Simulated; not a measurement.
Consider the energy of the reaction as written. Reaction: 2 cell B → cell A + Mg (hcp). Negative: the products are lower in energy.

Cell A: a cell of composition Mg47O48, 3.23 g/cm³, strained in plane, with a, b and their angle held at those of MgO (rock salt, Fm-3m); spin state with PBE: moments up on 2 and down on 2 atoms, net moment 0.0 μB a cell, k-point mesh 4×3×1.
```xyz
95
Lattice="6.0166 0.0000 -0.0003 0.0000 7.3686 -0.0520 -0.0010 -0.1573 22.1193" Properties=species:S:1:pos:R:3 pbc="T T T"
Mg     6.0124     2.3698     2.2225
O      1.5009     3.6101     3.1983
Mg     1.5008     7.3168     3.1763
O     -0.0021     6.0592     2.1766
Mg     1.5022     4.7599     1.5522
Mg     1.5011     2.3618     4.9251
O      6.0147     3.7214     0.5294
O     -0.0048     1.1378     4.1200
Mg    -0.0039     0.0957     0.6013
Mg     6.0111     4.8205     4.0623
O      1.5003     1.1253     1.5909
O      1.5010     6.0548     4.8756
Mg     0.0393     2.3782     7.5669
O      1.5013     3.6737     8.2708
Mg     1.5008     7.3282     8.6063
O      5.9972     6.0587     7.4918
Mg     1.5017     4.8514     6.6011
O      5.9987     3.6117     5.7801
O      5.9366     1.0980     9.1755
Mg     0.0000     7.3100     5.8099
Mg     0.0418     4.8143     9.0807
O      1.5010     1.1474     6.6986
O      1.5011     5.8775    10.1522
Mg     6.0178     3.3629    13.2423
O      1.5008     2.1157    14.1569
Mg     1.5012     5.8027    14.1722
O      6.0223     7.0291    13.1819
Mg     1.5007     1.0170    12.3505
Mg     1.5012     3.3932    15.9000
O      5.9071     1.9695    11.5828
O     -0.0028     4.5942    15.0700
Mg     6.0154     5.6487    11.6309
Mg     0.0129     0.9103    15.0500
O      1.5009     4.5826    12.5664
O      1.5009     7.0663    15.8602
Mg    -0.0015     3.4301    18.5172
O      1.5014     2.1857    19.5148
Mg     1.5012     5.8608    19.4784
O      6.0132     7.0954    18.4700
Mg     1.5013     0.9219    17.6347
Mg     1.5016     3.6097    21.1309
O      0.0001     2.1429    16.8111
O     -0.0023     4.6315    20.1366
Mg    -0.0021     5.8157    16.7847
Mg     6.0131     0.8949    20.1572
O      1.5015     4.6128    17.6215
O      1.5005    -0.1210    21.1976
Mg     3.0061     2.3696     2.2223
O      4.5096     3.6106     3.1907
Mg     4.5085     7.3181     3.1768
O      3.0053     6.0567     2.1791
Mg     4.5089     4.7615     1.5493
Mg     4.5090     2.3655     4.9244
O      3.0055     3.7219     0.5292
O      3.0060     1.1380     4.1197
Mg     3.0045     0.0969     0.6019
Mg     3.0078     4.8208     4.0621
O      4.5084     1.1241     1.5890
O      4.5098     6.0576     4.8744
Mg     2.9631     2.3779     7.5669
O      4.5099     3.5623     8.4924
Mg     4.5090     7.1598     8.5090
O      3.0216     6.0583     7.4915
Mg     4.5092     4.8327     6.6007
Mg     4.5104     2.2023    10.1308
O      3.0201     3.6118     5.7803
O      3.0811     1.0980     9.1774
Mg     3.0018     7.3101     5.8097
Mg     2.9608     4.8143     9.0807
O      4.5090     1.1564     6.7111
O      4.5093     5.8080    10.1498
Mg     3.0007     3.3633    13.2422
O      4.5089     2.1114    14.2057
Mg     4.5090     5.7742    14.1966
O      2.9963     7.0294    13.1830
Mg     4.5090     0.8859    12.5757
Mg     4.5094     3.3862    15.9101
O      3.1109     1.9664    11.5809
O      3.0053     4.5941    15.0699
Mg     3.0028     5.6475    11.6318
Mg     2.9891     0.9099    15.0500
O      4.5091     4.5720    12.5693
O      4.5095     7.0632    15.8558
Mg     3.0047     3.4305    18.5167
O      4.5099     2.1868    19.5154
Mg     4.5094     5.8610    19.4776
O      3.0055     7.0955    18.4697
Mg     4.5094     0.9191    17.6268
Mg     4.5098     3.6081    21.1304
O      3.0021     2.1429    16.8113
O      3.0055     4.6316    20.1362
Mg     3.0046     5.8156    16.7846
Mg     3.0054     0.8951    20.1567
O      4.5097     4.6111    17.6222
O      4.5084    -0.1232    21.1966
```

Cell B: a cell of composition Mg24O24, 3.25 g/cm³, strained in plane, with a, b and their angle held at those of MgO (rock salt, Fm-3m); spin state with PBE: run without spin, k-point mesh 7×3×1.
```xyz
48
Lattice="3.0083 0.0000 0.0000 0.0000 7.3688 0.0000 0.0000 0.0000 22.2658" Properties=species:S:1:pos:R:3 pbc="T T T"
Mg     0.0000     2.3365     2.2367
O      1.5041     3.5792     3.2349
Mg     1.5041     7.2856     3.2138
O      0.0000     6.0316     2.2204
Mg     1.5041     4.7357     1.5899
Mg     1.5041     2.3105     4.9350
O      0.0000     3.7090     0.5615
O      0.0000     1.1042     4.1032
Mg     0.0000     0.0782     0.5949
Mg     0.0000     4.7829     4.1056
O      1.5041     1.1028     1.5849
O      1.5041     6.0100     4.9181
Mg     0.0000     2.2935     7.5534
O      1.5041     3.5476     8.5468
Mg     1.5041     7.2427     8.5305
O      0.0000     5.9999     7.5323
Mg     1.5041     4.7962     6.6616
Mg     1.5041     2.1323    10.1723
O      0.0000     3.5691     5.8491
O      0.0000     1.1076     9.1824
Mg     0.0000     7.2686     5.8322
Mg     0.0000     4.8435     9.1774
O      1.5041     1.1062     6.6640
O      1.5041     5.8703    10.2057
Mg     0.0000     3.5585    13.3696
O      1.5041     2.3158    14.3678
Mg     1.5041     5.9782    14.3467
O      0.0000     7.2322    13.3533
Mg     1.5041     1.1593    12.7227
Mg     1.5041     3.5845    16.0679
O      0.0000     2.1860    11.6944
O      0.0000     4.7909    15.2361
Mg     0.0000     5.8168    11.7278
Mg     0.0000     1.1121    15.2385
O      1.5041     4.7922    12.7177
O      1.5041     7.2538    16.0510
Mg     0.0000     3.6015    18.6863
O      1.5041     2.3474    19.6796
Mg     1.5041     6.0211    19.6634
O      0.0000     7.2639    18.6652
Mg     1.5041     1.0988    17.7945
Mg     1.5041     3.7627    21.3051
O      0.0000     2.3259    16.9820
O      0.0000     4.7874    20.3153
Mg     0.0000     5.9952    16.9651
Mg     0.0000     1.0515    20.3102
O      1.5041     4.7888    17.7969
O      1.5041     7.3935    21.3386
```

Reference: Mg (hcp, P6₃/mmc), 2 atoms in the cell, k-point mesh 24×24×12 on the run's own vectors. Conventional cell: a = b = 3.1950 Å, c = 5.1963 Å, α = β = 90.00°, γ = 120.00°.

Plane-wave PAW calculations with the program, its PAW set soft_1, cutoff 420 eV, 500 eV for r2SCAN. The structures are at rest with PBE, within the held lattices; other levels are single points on them. Neutral cells; Fermi-Dirac smearing of at most 0.10 eV in the solids, energies taken to zero width. The lattices are those relaxed with PBE or held as stated, so at other levels the solids can be strained, which adds to the spread. Larger cells are relaxed from a start prepared with the learned potential CHGNet, on a coarser mesh till forces fall under 0.03 eV/Å, which some starts already meet. A dispersion term (D3(BJ), or D4 for r2SCAN) was computed beside these levels and is taken off wherever the name lacks it. Space groups of crystals are read within 0.01 Å. Nuclei at rest; no vibrational terms. The structures are the rest points that the relaxations reached, not proven lowest. Spin states are those reached from the starting moments, not proven ground states. No correction for cell size. The cells' k-point meshes differ in density, so the last digit is unsettled. Cell B has symmetry Pnma within 0.02 Å and got no random move, so less symmetric positions, which may lie lower, weren't tried.

Task: What is the computed value (PBE)?

Result: 6.93 eV, for 2 cell B → cell A + Mg (hcp).

Task: How does the value move with the functional?

Result: 
| Level | value (eV) | less PBE |
|---|---|---|
| r2SCAN | 7.45 | 0.52 |

The levels shown span 0.52 eV, from PBE (6.93) to r2SCAN (7.45).
